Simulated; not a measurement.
A periodic model of amorphous Si26O52 on 4H silicon carbide (0001): The first 120 atoms are the crystal; the cell repeats, so the film has two interfaces. The lateral cell is the crystal's; the film's thickness and make-up were set by hand, and it can trade atoms with the crystal's faces.

The film was packed at random, melted and quenched on the CHGNet potential while the crystal's atoms were held, annealed with the faces free, and all was then relaxed with DFT. O atoms were pushed apart under 1.9 Å during the dynamics, to hinder bonds among them. The hot cell started wider than the set density and was brought back towards it in steps. It is the lowest in DFT energy of 8 quenches. It is a model cell: composition and starting density were chosen by hand. No dispersion term was used.

```
CELL_PARAMETERS angstrom
      9.28226     0.00000     0.00000
      0.00000    10.71824     0.00000
      0.00000     0.00000    24.97186
ATOMIC_POSITIONS crystal
  C  0.99290 0.16585 0.01028
  C  0.14984 0.42776 0.00749
  C  0.99961 0.65376 0.00762
  C  0.16858 0.91950 0.00991
  C  0.32663 0.16013 0.00383
  C  0.49256 0.42707 0.01144
  C  0.34303 0.66035 0.00821
  C  0.49030 0.92689 0.01029
  C  0.66769 0.17010 0.00961
  C  0.83434 0.42193 0.01638
  C  0.64919 0.65915 0.00786
  C  0.82899 0.92049 0.00658
  C  0.99917 0.99912 0.11150
  C  0.16558 0.25029 0.10823
  C  0.00029 0.50025 0.11907
  C  0.16822 0.74904 0.10753
  C  0.33239 0.00114 0.11524
  C  0.49916 0.24930 0.10776
  C  0.32964 0.49906 0.11296
  C  0.49956 0.75280 0.11159
  C  0.66658 0.00011 0.11131
  C  0.83335 0.24983 0.11342
  C  0.66659 0.49908 0.11451
  C  0.83184 0.74870 0.10625
  C  0.16839 0.08103 0.21325
  C  0.00328 0.32949 0.21441
  C  0.16975 0.58209 0.21445
  C  0.00293 0.83013 0.21126
  C  0.50362 0.08090 0.21336
  C  0.33638 0.32914 0.21247
  C  0.50199 0.58134 0.21318
  C  0.33533 0.83049 0.21296
  C  0.83628 0.08057 0.21399
  C  0.66887 0.32990 0.21356
  C  0.83512 0.58247 0.21399
  C  0.67084 0.83113 0.21237
  C  0.00635 0.99446 0.31527
  C  0.17305 0.24365 0.31398
  C  0.00455 0.49439 0.31476
  C  0.17184 0.74613 0.31386
  C  0.33919 0.99439 0.31474
  C  0.50706 0.24407 0.31465
  C  0.33833 0.49370 0.31361
  C  0.50667 0.74652 0.31361
  C  0.67293 0.99516 0.31543
  C  0.83912 0.24603 0.31617
  C  0.67271 0.49528 0.31407
  C  0.84094 0.74621 0.31374
  C  0.01053 0.16059 0.41713
  C  0.17286 0.40472 0.41488
  C  0.01093 0.65786 0.41478
  C  0.17767 0.90632 0.41931
  C  0.34291 0.15861 0.41490
  C  0.50906 0.40951 0.41426
  C  0.34184 0.65874 0.41252
  C  0.50945 0.91141 0.41842
  C  0.67992 0.15888 0.41945
  C  0.83793 0.41329 0.42074
  C  0.67820 0.66234 0.41335
  C  0.84222 0.90709 0.41767
  Si 0.99838 0.99765 0.03594
  Si 0.16256 0.25350 0.02854
  Si 0.99749 0.50053 0.04724
  Si 0.17019 0.74368 0.02760
  Si 0.32879 0.00354 0.04215
  Si 0.49336 0.25350 0.02789
  Si 0.32012 0.49946 0.03742
  Si 0.49583 0.75566 0.03570
  Si 0.66250 0.00238 0.03540
  Si 0.83140 0.25295 0.03829
  Si 0.66270 0.49940 0.04010
  Si 0.82650 0.74326 0.02544
  Si 0.16468 0.08463 0.13703
  Si 0.00166 0.33054 0.13869
  Si 0.16852 0.58557 0.13885
  Si 0.00022 0.83039 0.13389
  Si 0.50136 0.08477 0.13699
  Si 0.33323 0.33089 0.13568
  Si 0.49842 0.58358 0.13695
  Si 0.33191 0.83226 0.13693
  Si 0.83347 0.08208 0.13754
  Si 0.66466 0.33125 0.13732
  Si 0.83129 0.58565 0.13831
  Si 0.66874 0.83278 0.13566
  Si 0.00337 0.99596 0.23847
  Si 0.17040 0.24618 0.23865
  Si 0.00241 0.49723 0.23870
  Si 0.16913 0.74828 0.23835
  Si 0.33628 0.99679 0.23824
  Si 0.50350 0.24628 0.23875
  Si 0.33633 0.49612 0.23791
  Si 0.50369 0.74811 0.23777
  Si 0.67016 0.99684 0.23888
  Si 0.83614 0.24694 0.23960
  Si 0.66946 0.49710 0.23820
  Si 0.83749 0.74846 0.23815
  Si 0.00725 0.16132 0.34063
  Si 0.17139 0.40888 0.33912
  Si 0.00711 0.66113 0.33930
  Si 0.17349 0.91033 0.34120
  Si 0.34006 0.16108 0.33942
  Si 0.50678 0.41094 0.33856
  Si 0.33962 0.66183 0.33763
  Si 0.50663 0.91189 0.34079
  Si 0.67425 0.16101 0.34165
  Si 0.83811 0.41290 0.34183
  Si 0.67443 0.66267 0.33841
  Si 0.84001 0.91076 0.34080
  Si 0.00882 0.99235 0.44158
  Si 0.17953 0.23904 0.44242
  Si 0.01103 0.49264 0.44139
  Si 0.17744 0.73639 0.44166
  Si 0.34327 0.99473 0.44190
  Si 0.50922 0.24365 0.44019
  Si 0.34107 0.49067 0.43469
  Si 0.50805 0.74159 0.43871
  Si 0.67886 0.99135 0.44392
  Si 0.84691 0.24515 0.44359
  Si 0.66634 0.50034 0.44158
  Si 0.84671 0.73876 0.44086
  Si 0.56989 0.58946 0.85175
  Si 0.84512 0.25351 0.57273
  Si 0.37093 0.41791 0.78583
  Si 0.91832 0.38640 0.67001
  Si 0.70706 0.80889 0.81311
  Si 0.77140 0.08582 0.80868
  Si 0.72927 0.98476 0.57380
  Si 0.49406 0.57652 0.96937
  Si 0.27482 0.11590 0.54753
  Si 0.83410 0.09958 0.92862
  Si 0.70618 0.47453 0.61800
  Si 0.38478 0.57502 0.61612
  Si 0.56813 0.77487 0.70068
  Si 0.77215 0.71498 0.56378
  Si 0.01996 0.15287 0.74077
  Si 0.32108 0.05095 0.94090
  Si 0.29109 0.17186 0.82119
  Si 0.08659 0.55247 0.74417
  Si 0.55776 0.67394 0.52492
  Si 0.26237 0.75514 0.70222
  Si 0.18736 0.99977 0.65083
  Si 0.01733 0.52892 0.95356
  Si 0.47971 0.09859 0.63504
  Si 0.19143 0.55698 0.52928
  Si 0.89308 0.60019 0.84281
  Si 0.52718 0.20266 0.74537
  O  0.16262 0.04330 0.58843
  O  0.18496 0.70415 0.50748
  O  0.22093 0.46333 0.76019
  O  0.98081 0.16790 0.95161
  O  0.33005 0.63369 0.67186
  O  0.86104 0.75048 0.83503
  O  0.34406 0.00848 0.50812
  O  0.40604 0.11725 0.77683
  O  0.68674 0.95693 0.82133
  O  0.43350 0.67820 0.57170
  O  0.13468 0.17096 0.79064
  O  0.18158 0.95479 0.95288
  O  0.96803 0.31450 0.61306
  O  0.82257 0.10764 0.59045
  O  0.14193 0.69761 0.74300
  O  0.84164 0.12702 0.86539
  O  0.47056 0.53421 0.80418
  O  0.22882 0.52447 0.59158
  O  0.01226 0.57198 0.89073
  O  0.40255 0.17764 0.58588
  O  0.86623 0.72246 0.50648
  O  0.96011 0.54096 0.78882
  O  0.86589 0.44318 0.95970
  O  0.94833 0.28411 0.71943
  O  0.68809 0.17088 0.95110
  O  0.46624 0.95745 0.95264
  O  0.03987 0.49414 0.50785
  O  0.17496 0.84972 0.66196
  O  0.40819 0.81243 0.73075
  O  0.19536 0.22056 0.50940
  O  0.57767 0.74040 0.84618
  O  0.33425 0.31822 0.83413
  O  0.80927 0.85416 0.59126
  O  0.70359 0.34275 0.58174
  O  0.68733 0.98681 0.51014
  O  0.48280 0.55549 0.90586
  O  0.08341 0.07909 0.68961
  O  0.02056 0.50629 0.68672
  O  0.56876 0.16837 0.68318
  O  0.73501 0.53412 0.85285
  O  0.66842 0.19457 0.78415
  O  0.89641 0.06081 0.76492
  O  0.52794 0.48976 0.62914
  O  0.83089 0.95041 0.94809
  O  0.46633 0.34472 0.74085
  O  0.58112 0.99196 0.60866
  O  0.30391 0.09678 0.87862
  O  0.62568 0.53062 0.50576
  O  0.33092 0.49096 0.50029
  O  0.87354 0.24955 0.50873
  O  0.68969 0.77845 0.74917
  O  0.35169 0.03153 0.66784
```

Computed with PBE, scalar-relativistic without spin-orbit coupling (plane waves to 420 eV, PAW). Sampling: a 3×2×1 Γ-centred mesh; Fermi-Dirac width 0.01 eV; collinear spin, started from moments on atoms (at the end a net moment of 2.0 μB). On the 2D mesh stress components reach 1.9 GPa and force components 0.04 eV/Å. The crystal spans z = 0.1 to 11.1 Å (c = 25.0 Å).

The crystal's two faces differ, so a field can run across the layers.

The quench (nominally 460 K/ps over its main leg) was far faster than any real one, so the model tends to hold more defects than a real film. One small periodic cell is one sample of the glass; other quenches scatter about these values.

log10 of the states by slice (weights in the atoms' Voronoi cells, binned by the atoms' height, so slices without atoms are blank; states per eV and 1 Å slice, plus 0.01; Gaussian width 0.15 eV), x = z in Å, y = E - EF in eV:

```
|@*%% @ %% %%#*#****++++#+|
|@*%% @ %% %%#+*****++*+#+|
|@*%% @ %% %%*+**+*+++++#+|
|@*%% @ %% %%*+**+*++++=#+|
|%*#% % %% %%#+*#+*++++=*=|
|%*#% % #% %%*+**=+=-==-*=|
|%*#% % ## %#*+*+-+=--==#=|
|%*#% % ## ##*+**=#*-===#=|
|%*#% @ #% #*+=++=#+:-==#-|
|%+## % ## *+=-++==:.:--*-|
|#=** # ** ++==#*+=-:.::+-|
|*=** # ** +*=:+=-:.  ..-:|
|*=** * +* *#=.-..      -:|
|=:== + =+ +*- :        : |
|.  . . .: .:             |
|                         |
|     . .. :=. .          |
|  .. - == *#=:-:.        |
|. .. - == *#++*+=-.      |
|+.:. : :- +-=+**+-.    = |
|#-=: : .  : .:-:::.    * |
|%=+= = =: -:..--:*+ :..#.|
|%=*+ * *= *=-:===#* -:.#.|
|@+#* % #+ #+=-=--+= .:-#-|
|@+%* % %* %**+*+==...:=%=|
|@*%# @ %# %*#=*+=-...-=%=|
|@*@# @ @# @##+*+--.::-=%=|
|@*@# @ @% @#%+**==:-:-=%=|
|@*@% @ @% @#@+%#**+#===%=|
|@*@% @ @% @#@+%#%%#@#*+%-|
|@*@% @ @% @#@+@%%%%@%#+%-|
|@*@% @ @% @#@+@%%%%%%%*%=|
|@*@% @ @% @#@+@%%%%@%@*%=|
|@*@% @ @% @#@+@%%%%@@@*%=|
|@*@% @ @% @#@+@%#%%@%%#%=|
|@*@% @ @% @#@+@%#%%%%%#%=|
|@*%% @ %% @#@+@%#%%%%%%%=|
|@+%# @ %# %#@+@#%%%@%%%%=|
|@+%# @ %# %#@+%%%%%@%%%%=|
|@+%% @ %% %#@+%##%%@%%#%=|
```
Scale: ten equal steps from -2.000 (start of ' ') to 1.135 (end of '@'), in the order ' .:-=+*#%@'; x runs from 0.499 to 24.5, y from -6.00 (bottom) to 3.75 (top).

The film has filled gap states; no band offsets are read from this model.
